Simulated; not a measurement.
**Worked example: self-consistent single point of Li2S (I4mm, 3 atoms in the cell) in the unnamed code**

Method: LDA (PW92), default PAW files made with PBE (plane waves; the unnamed code).

Input:

Unnamed-code input:
```yaml
# Li2S
crystal:
  lattice:
    - [0.000000, 2.845700, 2.845700]
    - [2.845700, 0.000000, 2.845700]
    - [2.845700, 2.845700, 0.000000]
  atoms:
    - { symbol: Li, position_ang: [1.422850, 1.422850, 1.422850] }
    - { symbol: Li, position_ang: [4.268550, 4.268550, 4.268550] }
    - { symbol: S, position_ang: [-0.000000, -0.000000, 0.049999] }
basis:
  ecutwfc: 420.0
kpoints:
  mp_grid:
    grid: [8, 8, 8]
hamiltonian:
  xc: lda
  pseudopotentials:
    kind: paw
scf:
  occupations:
    method: fermi_dirac
    width: 0.01
output:
  forces: true
  eigenvalues: true
  stress: true
```

Output (repeated stretches shortened):

```
WARN dft: RAYON_NUM_THREADS=1 ignored (pool sized by the plan → 1); use --threads N
Pseudopotentials: kind: paw
Pseudopotential: Li, paw, valence charge 3
Pseudopotential: S, paw, valence charge 6
Crystal: 3 atoms, lattice volume = 46.089 Å³
Basis set: ecut = 420 eV, 893 PW (Γ)
Bands: 10, of which v1, the nominal top of the filled ones, is band 6 counted from 1 (5 counted from 0)
Symmetry: 8 space group operations
Space group: I4mm (ITA 107), of the structure as read, at distance tolerance 3.6e-5 Å
k-points: 59 of 512 (time reversal used)
PAW frozen core: S, regenerated for the run's functional, and the local potential with it
Initial density: superposition of atomic densities (neutral atoms: chi_scale 0, normalization atom), corrected by the library's trained network
Initial wavefunctions: pseudopotential atomic-orbital guess
Eigensolver: davidson
Functional: x = slater, c = lda
SCF iter   1: F=—  HF=-1277.036324 eV  |F-HF|=—  |Δ(HF+E_count)|=         —  Δρ=5.93e-3  dr2=9.90e-3  ethr=1.77e-3  ⟨swp⟩=4.2  Hψ=3689  notcnv=0
all-band conjugate gradients solve this SCF's bands
preconditioner: auto → none
SCF iter   2: F=—  HF=-1277.026225 eV  |F-HF|=—  |Δ(HF+E_count)|=   1.01e-2  Δρ=2.60e-3  dr2=1.24e-3  ethr=8.25e-5  ⟨swp⟩=2.0  Hψ=1652  notcnv=0
SCF iter   3: F=—  HF=-1277.024552 eV  |F-HF|=—  |Δ(HF+E_count)|=   1.67e-3  Δρ=6.73e-4  dr2=3.95e-4  ethr=1.03e-5  ⟨swp⟩=2.1  Hψ=1183  notcnv=0
SCF iter   4: F=—  HF=-1277.024420 eV  |F-HF|=—  |Δ(HF+E_count)|=   1.33e-4  Δρ=1.05e-4  dr2=3.28e-6  ethr=3.29e-6  ⟨swp⟩=2.0  Hψ=853  notcnv=0
SCF iter   5: F=—  HF=-1277.024419 eV  |F-HF|=—  |Δ(HF+E_count)|=   6.83e-7  Δρ=1.35e-5  dr2=6.75e-8  ethr=2.74e-8  ⟨swp⟩=2.3  Hψ=808  notcnv=0
SCF iter   6: F=-1277.024419 eV  HF=-1277.024419 eV  |F-HF|=2.33e-10  |Δ(HF+E_count)|=   2.05e-8  Δρ=1.32e-6  dr2=4.11e-10  ethr=5.63e-10  ⟨swp⟩=2.2  Hψ=2004  notcnv=0
SCF 1 converged in 6 iterations: F = -1277.024419 eV  dr2 = 4.11e-10
SCF converged after 6 iterations
Free energy (F): -1277.024419 eV
Harris-Foulkes:  -1277.024419 eV  (|F-HF|=2.33e-10)
Internal energy: -1277.024419 eV  (E = F + TS)
E sigma→0 (E₀):  -1277.024419 eV
Fermi energy:    3.749189 eV
--- Per-component energies (eV) ---
  E_band       = -176.127879
  E_kinetic    = 152.716022
  E_local      = -368.390616  (includes V_loc(G=0)·N_el)
  E_nonlocal   = -36.737933
  E_hartree    = 110.972912
  E_xc         = -118.804474
  E_vxc        = -117.140595  (∫ρ·V_xc dr)
  E_paw        = -605.935425  (= ΣΔE_a)
  E_vpaw       = -28.520647  (= ΣTr[D̂ρ^β])
  E_aug_tail   = 0.000053  (compensation charges beyond the density's cutoff)
  E_ewald      = -410.998156
  E_core_change = 0.153198  (= ΣΔE_core)
  E_smearing   = -0.000000  (= −TS)
  E_closure    = 0.000000  (closes the sum)
  Σ components = -1277.024419   (vs F -1277.024419, Δ=0.00e0)
--- Forces (eV/Å), atoms counted from 1 ---
  atom   1  Li     0.00000000    -0.00000000     0.08762073
  atom   2  Li    -0.00000000     0.00000000     0.08762073
  atom   3  S     -0.00000000     0.00000000    -0.17523745
  max |Σ_I F_I| component: 4.01e-6 eV/Å
--- Stress (GPa, compression-positive) ---
       -2.625034       0.000000       0.000000
        0.000000      -2.625034       0.000000
        0.000000       0.000000      -2.662406
  P = ⅓ Tr σ = -2.6375 GPa (-26.375 kbar)
  The stress holds the Pulay correction. Without it, at fixed plane waves, as pw.x and ABINIT print it: P = -2.6438 GPa
--- Band table (eV; the first three rows and the last of 59) ---
  k-point 0: bands = ["-40.9993", "-40.9502", "-8.8303", "2.1626", "2.1626", "2.1699", "6.2367", "8.1758", "8.1797", "8.1797"]
  k-point 1: bands = ["-40.9973", "-40.9519", "-8.7737", "1.5462", "2.0710", "2.0770", "6.6725", "8.3856", "8.4167", "8.5724"]
  k-point 2: bands = ["-40.9916", "-40.9569", "-8.6281", "0.4315", "1.8739", "1.8794", "7.3407", "8.7360", "8.7446", "9.4081"]
  k-point 58: bands = ["-40.9815", "-40.9653", "-8.2700", "-0.0310", "0.6955", "0.6955", "5.3377", "9.1225", "13.0143", "13.0143"]
```

The run converged in 6 iterations.

The starting cell has typed, rounded lattice constants, without a prior relaxation at this level. Its lattice was rescaled by up to half a per cent. One atom was moved a little off its site on purpose. The unnamed code's pressure includes its estimate of the finite-basis (Pulay) stress.
